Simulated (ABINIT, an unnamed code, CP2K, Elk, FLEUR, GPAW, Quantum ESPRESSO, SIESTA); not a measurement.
## Code comparison for Li2S (Fm-3m, 3 atoms in the cell)

Self-consistent single point, at a second geometry (lattice scaled by 0.98). First geometry:

```xyz
3
Lattice="0.0000 2.8352 2.8352 2.8352 0.0000 2.8352 2.8352 2.8352 0.0000" Properties=species:S:1:pos:R:3 pbc="T T T"
Li     4.2528     4.2528     4.2528
Li     1.4176     1.4176     1.4176
S      0.0000     0.0000     0.0000
```

Shared settings, as the unnamed code writes them: kpoints.mp_grid.grid = 7 7 7; scf.occupations.method = fermi_dirac; scf.occupations.width = 0.02 eV. Potentials and cutoffs stand in the table.

```tsv
code	model	ΔF from the first geometry (meV/atom)	pressure (GPa)	gap on the mesh (eV)	cutoff
CP2K	PBE, GPW, DZVP-MOLOPT-PBE-GTH basis, GTH-PBE potentials (POTENTIAL_UZH)	17.0	4.65	3.804	grid 400 Ry
SIESTA	GGA PBE, numerical atomic orbitals DZP, PseudoDojo PBE standard norm-conserving potentials (rewritten from UPF to PSML)	17.3	4.84	3.558	grid 300 Ry
Quantum ESPRESSO	PBE, GBRV 1.5 ultrasoft (PBE) pseudopotentials	12.2	3.74	3.495	40 Ry
Elk	PBE, all-electron FP-LAPW, Elk's shipped species files, APW+lo basis with extra local orbitals	16.3	–	3.437	rgkmax 8
unnamed code	PBE, default PAW files	12.3	3.75	3.493	default
GPAW	PBE, GPAW PAW datasets PBE (gpaw-data 1.0.1)	16.3	4.55	3.483	550 eV
ABINIT	PBE, PAW (JTH v2.0 PBE PAW)	13.1	3.44	3.487	571 eV
FLEUR	PBE, all-electron FLAPW (FLEUR), scalar-relativistic valence	13.0	–	3.501	Kmax 4.4 1/bohr
```

For ABINIT (by 0.4 GPa) the energy change implies a higher mean pressure, against the two pressures, than for the other programs: a sign of finite-basis (Pulay) stress.

A dash marks a value that a program does not give, or that is left out as unsure.

Gaps are read on the mesh.

The spread over the programs that give each value: ΔF from the first geometry within 5.1 meV/atom; pressure within 1.40 GPa; gap on the mesh within 0.367 eV.

CP2K and SIESTA use small atom-centred bases, whose incompleteness enters pressures, forces and empty levels differently from a plane-wave cutoff. Elk and FLEUR treat all electrons, but the usual bases taken here (sphere radii, linearisation, local orbitals, empty states) were not tested for convergence, so the values are no reference for the others. The unnamed code's pressure is given at a fixed set of plane waves, as the other plane-wave codes print theirs. In the pressure, SIESTA (by 1.09) lies more than 1 GPa from the median of the plane-wave programs. In the gap, CP2K (by 0.314) lies more than 0.12 eV from the median of the plane-wave programs.

The starting cell comes from a database of computed structures (which also holds hypothetical and non-ambient phases and stackings), without a prior relaxation at this level. For this run, on top of that: lattice scaled by 0.98.

Keys are those of the unnamed code.
